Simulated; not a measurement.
Band-edge transport in semiconductors and insulators: Si (P6_3/mmc) under several functionals (unnamed code without spin-orbit coupling). The PBE cell:

```
CELL_PARAMETERS angstrom
      3.85165     0.00000     0.00000
     -1.92582     3.33562     0.00000
      0.00000     0.00000     6.36415
ATOMIC_POSITIONS crystal
  Si 0.33333 0.66667 0.06291
  Si 0.66667 0.33333 0.93709
  Si 0.66667 0.33333 0.56291
  Si 0.33333 0.66667 0.43709
```

```json
[
 {"Functional": "PBE", "cell relaxed with": "PBE", "volume (Å³/atom)": "20.44", "band gap": "0.45 eV", "electron conductivity mass": "0.29 mₑ", "hole conductivity mass": "0.43 mₑ", "Seebeck coefficient, n-type 1e19 cm⁻³": "-310 μV/K"},
 {"Functional": "PBEsol", "cell relaxed with": "PBEsol", "volume (Å³/atom)": "20.03", "band gap": "0.30 eV", "electron conductivity mass": "0.28 mₑ", "hole conductivity mass": "0.42 mₑ", "Seebeck coefficient, n-type 1e19 cm⁻³": "-305 μV/K"},
 {"Functional": "HSE06", "cell relaxed with": "PBEsol", "volume (Å³/atom)": "20.03", "band gap": "[?]", "electron conductivity mass": "[?]", "hole conductivity mass": "[?]", "Seebeck coefficient, n-type 1e19 cm⁻³": "[?]"}
]
```

Question: Given the cheaper levels, estimate the HSE06 row.

Answer: 
- HSE06, band gap: 0.96 eV
- HSE06, electron conductivity mass: 0.27 mₑ
- HSE06, hole conductivity mass: 0.40 mₑ
- HSE06, Seebeck coefficient, n-type 1e19 cm⁻³: -301 μV/K

For the band gap, PBE gives 0.45 eV and HSE06 0.96 eV: PBE lies 53 % below.

Masses are for dilute carriers at 300 K, harmonic means over directions unless an axis is named. Seebeck coefficients are for the stated density at 300 K, with one relaxation time for all states and whether or not that doping can be reached. Spin-orbit coupling is left out.

Si (P6_3/mmc) is not the form stable at room temperature and pressure; it is a metastable, high-pressure, high- or low-temperature or hypothetical form.
